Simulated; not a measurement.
# O on the 1x1 (01-12) surface of corundum (cut with top plane 2 O), one in a 1x1 cell, started at the site 'top O'

Host crystal: corundum, with a band gap (PBE, scalar-relativistic without spin-orbit coupling).

The numbers are results of PBE (plane waves to 420 eV, PAW), not measurements.

Slab: 31 atoms, 9.1 Å thick at the start under the adsorbate (thin: gaps and levels are the slab's own); k 4x4x1, smearing 0.01 eV, dipole-corrected; 14 atoms held, the rest relaxed; no symmetry held; spin-polarised, no spin-orbit, no U, no dispersion correction. The starting moment vanished. At the end it is bonded to Al + O. In PBE it is, or lies within 0.03 eV of, the lowest of the starts that converged.

The energy of the end state, in which the adsorbate paired with a surface O atom, against ½ O2(g) comes out as 1.12 eV and the gap of the slab on its k-mesh comes out as 3.31 eV. The highest filled level below the top vacuum level comes out as 6.90 eV and the change of the step from the bottom to the top vacuum level, against the clean slab comes out as 1.42 eV. The energy released by relaxation comes out as 2.03 eV. The height of the binding atom over the mean of the host atoms within 0.3 Å of the top one comes out as 123.2 pm. The magnetic moment of the cell is 0.00 μB. The largest move of a host atom is 0.17 Å and the caution comes out as the clean host was not checked against rearrangement in a larger or rattled cell. The note is in the relaxation the adsorbate left its starting site by 0.9 Å and the cost comes out as around 30 core-minutes (rough).

A negative adsorption energy means that the adsorbate is more stable on the surface than in its reference.
